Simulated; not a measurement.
**Response to strain in CsSnBr3**

Consider CsSnBr$_{3}$ in the cubic perovskite structure (space group Pm-3m, No. 221).

```
CELL_PARAMETERS angstrom
      5.76450     0.00000     0.00000
      0.00000     5.76450     0.00000
      0.00000     0.00000     5.76450
ATOMIC_POSITIONS crystal
  Cs 0.00000 0.00000 0.00000
  Sn 0.50000 0.50000 0.50000
  Br 0.00000 0.50000 0.50000
  Br 0.50000 0.50000 0.00000
  Br 0.50000 0.00000 0.50000
```

Cartesian axes are those of the cell as printed.

Strains are applied to the cell and any free atomic positions relax; under biaxial strain the out-of-plane vector relaxes too.

Levels (PAW): PBEsol (420 eV, scalar-relativistic without spin-orbit coupling); HSE06 (420 eV, scalar-relativistic without spin-orbit coupling).

Band gaps by level, all at the geometries relaxed with PBEsol:

| case | PBEsol | HSE06 |
|---|---|---|
| base | 0.22 eV | 0.70 eV |
| biaxial strain +1.50 %, plane normal [001], relaxed out of plane | 0.31 eV | 0.81 eV |
| isotropic strain −0.82 % | 0.07 eV | 0.53 eV |

Single points use the geometry relaxed with PBEsol. HSE06 was sampled on its mesh, a few special points and the semilocal edge points, so its gap is an upper bound. Whether these cells are dynamically stable was not tested. Many cubic perovskites are stable only at high temperature; tilts and polar distortions were not tested. A zero or small gap of CsSnBr3 can be the functional's error rather than a property of the material.
